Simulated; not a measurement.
Band offset of Si/Si0.625Ge0.375 (001) on Si by the potential line-up, from a (001) superlattice of 6 double layers of Si and 6 of Si0.625Ge0.375 (both of the diamond type), in-plane lattice that of Si; the cell holds Si78Ge18 (the alloy is one fixed pattern in a 16-atom cell, repeated, and so ordered). Offsets are the edge of Si0.625Ge0.375 less that of Si.

Values marked by level come from PBE (plane waves to 420 eV, PAW); HSE06 (plane waves to 420 eV, PAW). Geometries and values that name no level are of the first. No spin–orbit coupling; PBE gaps are too small against experiment. Its k-point mesh 4×4×1, Fermi–Dirac width 0.01 eV. HSE06 ran on meshes of its own (5×5×4, 2×2×3); its edges and gaps are taken over the mesh and over extra points off it, mostly where PBE has its edges.

| quantity (eV) | Si | Si0.625Ge0.375 |
|---|---|---|
| valence edge over the bulk's mean potential (HSE06) | 4.333 | 4.239 |
| conduction edge over the same (HSE06) | 5.494 | 5.177 |

In the superlattice the mean electrostatic potential energy in Si0.625Ge0.375 lies +0.384 eV against that in Si (PBE).

**Question.** Work out the offsets.

**Answer.** Valence: 4.239 − (4.333) + (+0.384) = +0.290 eV. Conduction: 5.177 − (5.494) + (+0.384) = +0.067 eV.
